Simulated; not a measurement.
A stack in vacuum: PtTe2 (1×1) on InS (1×1), started at antiparallel, no shift (PtTe2 octahedral (1T); facing atoms over hollows or bridges; InS a predicted or substrate-bound sheet, here free; layers strained to one cell).

Level of theory: PBE+D3(BJ) (plane waves to 420 eV, PAW). No spin–orbit coupling; with elements this heavy it can move edges by tenths of an eV. Its k-point mesh 12×12×1, Fermi–Dirac width 0.05 eV. A dipole correction is on.

### Question
Predict its spacing, its binding, the step of the vacuum level and whether it has a gap.

### Answer
| Quantity | Result |
|---|---|
| gap between facing atomic planes | 2.91 Å |
| step of the vacuum level across the stack (top less bottom) | -0.18 eV |
| in-plane strain of PtTe2 against the same sheet relaxed alone | -2.5 % |
| interaction energy of the frozen layers | -24.4 meV/Å² |
| interaction energy without the D3 term at this geometry | +4.7 meV/Å² |
| work functions of the lower and upper faces, from a Fermi level that lies inside the gap and is placed there by the smearing | 4.44 and 4.25 eV |
| band gap of the stack on the k-point mesh | 0.36 eV |
| band gap of the PtTe2 sheet alone, frozen as in the stack, on the same mesh | 0.33 eV |
